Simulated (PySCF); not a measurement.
PySCF 2.14.0, HF/def2-svp, df: Au(OH)(CO) ([O+]#[C-]->[Au][OH]), 5 atoms. The geometry is a generated start, not checked to be a minimum at this level.

* **task**: energy
* **method**: hf
* **basis**: def2-svp
* **two-electron scheme**: density fitting
* **mol.max_memory**: 3000 MB
* **mf.max_cycle**: 100
* **mf.conv_tol**: 1e-09 (default)
* **effective core potentials**: those of the basis set, past Kr
* **basis functions**: 79

```xyz
5

Au    -0.1086     0.1188     0.0488
O     -0.5199     1.6747    -0.9455
H     -0.0983     1.8087    -1.7902
O      0.4836    -2.2647     1.6478
C      0.2431    -1.3374     1.0391
```

Charge 0 and multiplicity 1 are set for this test and not shown to be the ground state.

With the defaults (mf.diis = true, mf.init_guess = minao, mf.diis_space = 8, mf.level_shift = 0, mf.damp = 0, mf.diis_start_cycle = 1, mf.DIIS = CDIIS) it converges in 14 Fock builds. One run each on 2 threads, 1 BLAS thread, with these changes:
- mf.level_shift = 0.3 Hartree
- mf.diis = false, mf.damp = 0.7, mf.diis_start_cycle = 999
- mf.DIIS = ADIIS
- mf.init_guess = mod_huckel
- mf.diis = false
- mf.init_guess = atom
- mf.damp = 0.3, mf.diis_start_cycle = 4
- mf.diis_space = 12
- mf.diis_space = 3

**Question.** Which of these changes keep the SCF from converging, or lead it to another solution?

**Answer.** No convergence: mf.diis = false (the run ends without SCF convergence in 100 cycles). The rest reach the solution of the defaults.

```tsv
setting	Fock builds	end
the defaults	14	same solution
mf.init_guess = atom	14	same solution
mf.diis_space = 12	14	same solution
mf.damp = 0.3, mf.diis_start_cycle = 4	14	same solution
mf.init_guess = mod_huckel	16	same solution
mf.level_shift = 0.3 Hartree	16	same solution
mf.diis_space = 3	19	same solution
mf.DIIS = ADIIS	20	same solution
mf.diis = false, mf.damp = 0.7, mf.diis_start_cycle = 999	50	same solution
mf.diis = false	101	no convergence
```
